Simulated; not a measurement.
The parent structure is Eu in the bcc (W type) structure (space group Im-3m, No. 229; a = 4.381 Å; ferromagnetic). Axes: x, y, z lie along the cube axes.

Method: Kohn–Sham DFT with the PBE functional, run with PAW and 420 eV plane waves, no spin-orbit coupling, earlier PAW set.

Free-standing slabs (1 atom(s) a layer) normal to [110] with 15 Å of vacuum; in-plane cell held at bulk.

One change was made to it. Results:

The largest site moment grows by 0.06 μB, from 7.01 μB to 7.07 μB; the shortest interatomic distance shrinks by 0.067 Å to 3.727 Å.

Task: What was done to the base?
A) 2 layers
B) 4 layers
C) 1 layer
D) 3 layers

Result: B, 4 layers. For comparison, the shortest interatomic distance in the other runs: 2 layers gives 3.666 Å; 1 layer gives 3.794 Å; 3 layers gives 3.741 Å.

The magnetic state is the one reached from the starting moments; the real material's order can differ, and small cells can't hold many antiferromagnetic ones. The state of the 4f shell was not checked for lower solutions. Whether these cells are dynamically stable was not tested.
